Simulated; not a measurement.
**BP: uniaxial strain ε_zz = +2.50 %**

Consider BP in the zinc blende structure (space group F-43m, No. 216; a = 4.548 Å). Axes: x, y, z lie along the cube axes.

Modification: the cell is stretched by 2.50 % along z with no lateral relaxation; the atoms relax in the strained cell.

Method: PBE, scalar-relativistic without spin-orbit coupling. Γ-centred 12×12×12 mesh, Fermi–Dirac width 0.05 eV.

Volume per atom: 12.06 Å³ (base 11.76 Å³)
Space group: I-4m2 (No. 119) (base F-43m (No. 216))
Shortest interatomic distance: 1.986 Å (base 1.969 Å)
Energy relative to the base (free energy F): +7.6 meV/atom
Band gap: 1.10 eV (base 1.25 eV)
Gap character: indirect, Γ → k = (0, 0.417, 0.417) in the run's primitive reciprocal basis
Smallest direct gap: 3.23 eV (base 3.39 eV)
Electron mass: 1.2 mₑ along k, 0.23 mₑ across (off the special points) (base 1.3 mₑ along k, 0.23 mₑ across (off the special points))
Valence-band top at Γ (three highest levels, from the VBM): 0.00, 0.00, -0.25 eV (base 0.00, 0.00, 0.00 eV)
Valley order (the lowest conduction-band minima on the path, energy above the VBM, named in the base's zone): a point along [010], about 1.1 Å⁻¹ from Γ 1.11 eV; a point along [001], about 1.2 Å⁻¹ from Γ 1.41 eV (base a point along ⟨100⟩, about 1.2 Å⁻¹ from Γ 1.25 eV)
Stress (xx, yy, zz, yz, xz, xy; compression positive): (-1.60, -1.60, -8.25, 0.00, 0.00, 0.00) GPa

Effective masses come from finite differences of ±0.01 Å⁻¹. Along k means along the line from Γ to the band edge. Stability against distortions was not tested. Labels are those of the standard path for the cell's own space group.
